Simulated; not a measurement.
An input (PBE (plane waves to 420 eV, PAW, no spin-orbit coupling)):

Input:
```yaml
crystal:
  lattice:
    - [4.7836457632, -1.4605089482, 0]
    - [4.7836457632, 1.4605089482, 0]
    - [-1.1883075848, 0, 4.7630366216]
  atoms:
    - { symbol: Au, position: [0.7625240638, 0.7625240638, 0.7606690875] }
    - { symbol: Au, position: [0.2374759362, 0.2374759362, 0.2393309125] }
    - { symbol: Au, position: [0, 0, 0.5] }
    - { symbol: Cu, position: [0.5, 0.5, 0] }
basis: { ecutwfc: 420, ecutrho_ratio: 4, xc_grid: 2, fft_grid_basis: typed }
kpoints: { mp_grid: { grid: [17, 17, 10] } }
hamiltonian:
  xc: pbe
  dispersion: none
  pseudopotentials: { kind: paw }
scf: { occupations: { method: fermi_dirac, width: 0.05 }, convergence: { dr2_threshold: 0.0000000004 } }
output: { forces: true, stress: true }
checkpoint: { write: state.ck, write_every: 1000 }
```

Q: Which symmetry and how many k-points will the program report, and about how many plane waves at Γ?

A: Space group C2/m (ITA 12) with 4 operations, k-points 774 of 2890, and 1307 plane waves at Γ.

These are small ordered cells, not random alloys; other orderings at the same x differ. No phonon test of stability was made. All final runs are without spin polarisation. The cell was made from Au by this change: x(Cu) = 0.25, 4 atoms, C2/m.
